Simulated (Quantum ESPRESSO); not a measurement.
## A series of runs on SiO2 (P3_121, 9 atoms in the cell)

```yaml
crystal:
  lattice:
    - [4.93316, 0.00000, 0.00000]
    - [-2.46658, 4.27224, 0.00000]
    - [0.00000, 0.00000, 5.45140]
  atoms:
    - { symbol: Si, position: [0.53109, 0.53109, 0.00000] }
    - { symbol: Si, position: [0.46891, 0.00000, 0.33333] }
    - { symbol: Si, position: [0.00000, 0.46891, 0.66667] }
    - { symbol: O, position: [0.26922, 0.41339, 0.78489] }
    - { symbol: O, position: [0.58661, 0.85583, 0.11822] }
    - { symbol: O, position: [0.14417, 0.73078, 0.45156] }
    - { symbol: O, position: [0.41339, 0.26922, 0.21511] }
    - { symbol: O, position: [0.85583, 0.58661, 0.88178] }
    - { symbol: O, position: [0.73078, 0.14417, 0.54844] }
```

Base run A: Quantum ESPRESSO with LDA (PZ), GBRV 1.5 ultrasoft (LDA) pseudopotentials, self-consistent single point.

Its settings: ecutwfc = 40 Ry; ecutrho = 200 Ry; occupations = fixed; potentials = {Si: si_lda_v1.uspp.F.UPF, O: o_lda_v1.2.uspp.F.UPF}; K_POINTS = automatic 6 6 5 1 1 1; nbnd = 26; conv_thr = 1e-09 Ry.

The starting cell comes from a database of computed structures (which also holds hypothetical and non-ambient phases and stackings), without a prior relaxation at this level. Its lattice was rescaled by a random factor within 2.5 % of one. In the base run, with a pressure of about -4 GPa the cell is away from its equilibrium volume at this level. The shifted mesh does not hold Γ, so a gap read on it misses any band edge there.

ΔF is the free energy per atom less that of run A. 

Run A gave: pressure (GPa) -3.65; largest force (eV/Å) 0.146; gap on the mesh (eV) 5.897; iterations 13.

Runs:
- B: mixing_ndim = 2
- C: mixing_ndim = 4
- D: mixing_ndim = 6
- E: mixing_ndim = 12
- F: mixing_ndim = 16
- G: mixing_ndim = 20

### Question
Which runs reach the base run's state, and which is quickest in iterations?

### Answer
Runs B, C, D, E, F, G ended on the same solution as A (within 1 meV/atom). C is the quickest, with 11 iterations, but the others need only 12 or 13.

```csv
run,ΔF (meV/atom),pressure (GPa),largest force (eV/Å),gap on the mesh (eV),iterations
A,0.00,-3.65,0.146,5.897,13
B,0.00,-3.66,0.146,5.897,12
C,0.00,-3.65,0.146,5.897,11
D,0.00,-3.65,0.146,5.897,13
E,0.00,-3.65,0.146,5.897,12
F,0.00,-3.65,0.146,5.897,12
G,0.00,-3.65,0.146,5.897,12
```
